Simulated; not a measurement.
# The (100) surface of rock-salt PbTe in its 1x1 cell (cut with top plane Pb + Te, bottom plane Pb + Te), outermost plane spacing 3.29 Å in the ideal cut

Computed with PBE (plane waves to 420 eV, PAW).

Slab: 10 atoms, Pb5Te5, 13.1 Å thick at the start; k 6x6x1, smearing 0.025 eV, dipole-corrected; all atoms relaxed; start symmetry kept, larger cells not searched; no spin, no spin-orbit, no U.

| Quantity | Result |
|---|---|
| surface energy (mean of both faces) | 0.17 J/m² |
| surface energy before relaxation | 0.22 J/m² |
| ionisation potential (bulk valence edge below the top vacuum level) | 4.59 eV |
| electron affinity (the ionisation potential less the bulk band gap) | 3.76 eV |
| gap of the slab on its k-mesh | 0.91 eV |
| highest filled level below the top vacuum level | 4.65 eV |
| energy released by relaxation | 0.13 eV |
| cost | roughly 2.2 core-minutes |
